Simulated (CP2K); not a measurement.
## Refining one setting for MnS (Fm-3m, 4 atoms in the cell)

```yaml
crystal:
  lattice:
    - [6.55236, 0.00000, 0.00000]
    - [5.46030, 3.62195, 0.00000]
    - [5.46030, 1.64634, 3.22616]
  atoms:
    - { symbol: Mn, position: [0.00000, 0.00000, 0.00000], spin: 5.0 }
    - { symbol: Mn, position: [0.50000, 0.50000, 0.50000], spin: -5.0 }
    - { symbol: S, position: [0.25000, 0.25000, 0.25000] }
    - { symbol: S, position: [0.75000, 0.75000, 0.75000] }
```
(The spins are starting values, not results.)

Method of the run: CP2K with PBE, GPW, DZVP-MOLOPT-SR-GTH basis, GTH-PBE potentials (GTH_POTENTIALS).

The starting cell has typed, rounded lattice constants, without a prior relaxation at this level. Its lattice was rescaled by a random factor within 2.5 % of one. The magnetic order is the one reached from the typed start; others were not searched systematically. Values carry the incompleteness of an atom-centred basis. In the base run, with a pressure of about -8 GPa the cell is away from its equilibrium volume at this level.

Held fixed: UKS = T; CUTOFF = 600 Ry; REL_CUTOFF = 40 Ry; SMEAR/METHOD = FERMI_DIRAC; ELECTRONIC_TEMPERATURE = 580.23 K; XC_FUNCTIONAL = PBE; Mn1/BASIS_SET = DZVP-MOLOPT-SR-GTH-q15; Mn1/POTENTIAL = GTH-PBE-q15; Mn2/BASIS_SET = DZVP-MOLOPT-SR-GTH-q15; Mn2/POTENTIAL = GTH-PBE-q15; S/BASIS_SET = DZVP-MOLOPT-SR-GTH-q6; S/POTENTIAL = GTH-PBE-q6; MULTIPLICITY = 1; METHOD = GPW; EPS_DEFAULT = 1e-11; NGRIDS = 5; SCF_GUESS = ATOMIC; EPS_SCF = 1e-07.

The magnetic state is not the same in all runs (site moments differ, or a search went on to a lower state), so steps between rows are not convergence errors alone.

One setting was refined from run 1 to run 6; energies are per atom, relative to the last run.

```
run  ΔF (meV/atom)  pressure (GPa)  gap on the mesh (eV)  k-points  iterations
---  -------------  --------------  --------------------  --------  ----------
1           1891.6           -1.10                     –         1          72
2            228.7           -6.45                 1.337         8          22
3             28.7           -7.60                 1.671        14          22
4              8.5           -7.67                 1.396        36          20
5             0.58           -7.79                 1.402       112          21
6             0.00           -7.81                 1.467       172          21
```

Task: The k-point mesh was refined. The k-points column counts the points left after k and −k are merged. Read from these counts which N × N × N meshes, all containing Γ, were used in runs 2 to 6.

Result: KPOINTS/SCHEME, over default (Γ only, run 1), MONKHORST-PACK 2 2 2, MONKHORST-PACK 3 3 3, MONKHORST-PACK 4 4 4, MONKHORST-PACK 6 6 6, MONKHORST-PACK 7 7 7 (with GAMMA_CENTERED moved along).
